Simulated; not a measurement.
OH on the 1x1 (111) surface of fluorite (cut with top plane F), one in a 2x2 cell, started at the site 'top Ca'

Host crystal: fluorite, with a band gap (PBE, scalar-relativistic without spin-orbit coupling).

Level of theory: r2SCAN, at the PBE geometry and the start's symmetry (plane waves to 500 eV, PAW).

Set-up: 38 atoms, 8.0 Å thick at the start under the adsorbate (thin: gaps and levels are the slab's own); mesh 3x3x1; 0.01 eV smearing; dipole correction on; single point; no symmetry held, on the structure that PBE left; spin-polarised, ending with about 1.0 μB a cell; orders that need a larger cell were not tried, no spin-orbit, no U, no dispersion correction. The program's check for a lower electronic state was not made. It is one chosen start, not shown to be the lowest state of the adsorbate.

The adsorption energy against H2O(g) − ½ H2(g) at the same level comes out as 2.48 eV and the gap of the slab on its k-mesh is 2.72 eV. The highest filled level below the top vacuum level is 7.74 eV. The change of the step from the bottom to the top vacuum level, against the clean slab is -0.36 eV, the height of the binding atom over the mean of the host atoms within 0.3 Å of the top one is 1.522 Å and the magnetic moment of the cell comes out as 1.00 μB. The nearest host atoms of the binding atom is F at 2.21 Å, Ca at 2.43 Å, F at 3.05 Å. The note is in the relaxation the adsorbate left its starting site by 0.8 Å.

A negative adsorption energy means that the adsorbate is more stable on the surface than in its reference.
